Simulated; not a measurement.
rock salt KCl, (001) cell, strained to SnTe (held in plane at the lattice of SnTe): strain +0.47 and +0.47 % in plane, -0.13 % along the normal after relaxing.

```xyz
4
Lattice="4.5326 0.0000 0.0000 0.0000 4.5326 0.0000 0.0000 0.0000 6.3716" Properties=species:S:1:pos:R:3 pbc="T T T"
K      0.0000     0.0000     0.0000
Cl     2.2663     2.2663     0.0000
K      2.2663     2.2663     3.1858
Cl     0.0000     0.0000     3.1858
```

Methods: PBE (plane waves to 420 eV, PAW); r2SCAN (plane waves to 500 eV, PAW); PBE with spin-orbit coupling (plane waves to 420 eV, PAW); HSE06 (plane waves to 420 eV, PAW); HSE06 with spin-orbit coupling (plane waves to 420 eV, PAW). Geometries and values that name no level are of the first. Values not marked SOC have no spin–orbit coupling; PBE gaps are too small against experiment. Its k-point mesh 7×7×5, Fermi–Dirac width 0.01 eV. HSE06 ran on meshes of its own (5×5×3, 4×4×3); its edges and gaps are taken over the mesh and over extra points off it, mostly where PBE has its edges.

All levels ran on one geometry.

```csv
level,mesh,gap (eV),valence edge over the mean potential (eV),conduction edge (eV)
PBE,7×7×5,5.02,-1.74,3.28
r2SCAN,7×7×5,5.65,-2.15,3.50
HSE06,5×5×3,(withheld),(withheld),(withheld)
PBE+SOC,7×7×5,4.98,-1.70,3.28
HSE06+SOC,4×4×3,(withheld),(withheld),(withheld)
```

Question: Some entries are withheld; supply them.

Answer: 
- HSE06, gap (eV): 6.32
- HSE06, valence edge over the mean potential (eV): -2.72
- HSE06, conduction edge (eV): 3.60
- HSE06+SOC, gap (eV): 6.28
- HSE06+SOC, valence edge over the mean potential (eV): -2.68
- HSE06+SOC, conduction edge (eV): 3.60
